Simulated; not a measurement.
A 20-atom cell of Bi2(Te,Se)3 started in the tetradymite structure, site fractions Te 0.750, Se 0.250, short-range order -0.11 in the first shell of the mixed sites (0 is random, a negative value favours unlike neighbours), space group P1 at the end. The mixed sublattice has 12 sites, with the middle and outer chalcogen layers taken together.

The mixing enthalpy is taken against the end members in the tetradymite type, relaxed in the same cell and mesh.

The numbers are results of PBE+D3(BJ) (plane waves to 420 eV, PAW), not measurements. Scalar-relativistic, without spin–orbit coupling; with elements this heavy it can move edges by tenths of an eV. Its k-point mesh 3×3×3, Fermi–Dirac width 0.01 eV.

| cell | energy at zero smearing (eV) |
|---|---|
| Bi8Te12 | -182945.385 |
| Bi8Se12 | -164816.890 |
| Bi8Se3Te9 | -178412.937 |

Question: Work out the mixing enthalpy per mixed site and the interaction parameter Ω of a regular solution.

Answer: With x = 3/12 of the second end member, ΔH = [-178412.937 − 9/12 × (-182945.385) − 3/12 × (-164816.890)] / 12 = 27 meV against the separate end members. Ω = ΔH / x(1 − x) = 144 meV, which puts the top of the miscibility gap of this model at Ω / 2k = 840 K. The model treats all chalcogen sites as alike. In the real alloy Se prefers the middle layer, and such ordering lowers the energy, so this is no prediction of a real miscibility gap.
